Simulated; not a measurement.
**A computed series for AlN: pressure series**

Consider AlN in the rock salt structure (space group Fm-3m, No. 225; a = 4.071 Å; a model cell, its experimental status unchecked).

Cell and atoms are relaxed at each pressure.

All numbers come from plane-wave PAW DFT at the PBE level (unnamed code 420 eV), spin-orbit coupling left out.

```
change            width of the top valence band  lattice parameter a  band gap
----------------  -----------------------------  -------------------  --------
base                                    3.85 eV             407.1 pm   4.44 eV
pressure −2 GPa                         3.83 eV             408.2 pm         ?
pressure −1 GPa                         3.84 eV             407.6 pm   4.40 eV
pressure 0.3 GPa                        3.86 eV             406.9 pm   4.45 eV
pressure 0.7 GPa                        3.86 eV             406.7 pm   4.46 eV
pressure 1.5 GPa                        3.87 eV             406.3 pm   4.49 eV
pressure 3 GPa                          3.88 eV             405.5 pm   4.55 eV
pressure 5 GPa                                ?                    ?         ?
pressure 7.5 GPa                        3.93 eV             403.3 pm   4.71 eV
pressure 10 GPa                         3.95 eV             402.1 pm   4.79 eV
```

What belongs in the blanks?


- pressure −2 GPa, band gap: 4.36 eV
- pressure 5 GPa, width of the top valence band: 3.90 eV
- pressure 5 GPa, lattice parameter a: 404.5 pm
- pressure 5 GPa, band gap: 4.62 eV

Load acts through the strain it causes; cell and atoms are relaxed under it. Stability against distortions was not tested. Competing high-pressure phases were not computed. The base started in P3_121 and relaxed to Fm-3m at this level. This is not the structure that AlN has at room temperature and ambient pressure.
